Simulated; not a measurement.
Here is the system:

```yaml
crystal:
  lattice:
    - [3.14914, 0.00000, 0.00000]
    - [1.57457, 2.72723, 0.00000]
    - [0.00000, 0.00000, 3.12457]
  atoms:
    - { symbol: Ti, position: [0.00000, 0.00000, 0.00000] }
    - { symbol: B, position: [0.33333, 0.33333, 0.50000] }
    - { symbol: B, position: [0.66667, 0.66667, 0.50000] }
```

No spin polarisation.

Method: PBEsol (plane waves to 420 eV, PAW, no spin-orbit coupling), earlier PAW set. Settings: 13×13×10 k-points, 0.05 eV Fermi–Dirac smearing.

Task: What space group does the calculation give?

Result: P6/mmm (No. 191).

Task: What pressure (mean of the normal stresses, compression positive) does the calculation give?

Result: -17.3 GPa.

Task: Estimate the band gap.

Result: Zero.

The mesh was chosen for an insulator and is coarse for the gapless case. The cells carry an imposed strain or load. Stability against distortions was not tested. All final runs are without spin polarisation. The cell was made from TiB$_{2}$ (space group P6/mmm, No. 191) by this change: biaxial strain +4.37 %, plane normal [001], relaxed out of plane.

The program is a code for electronic structure.
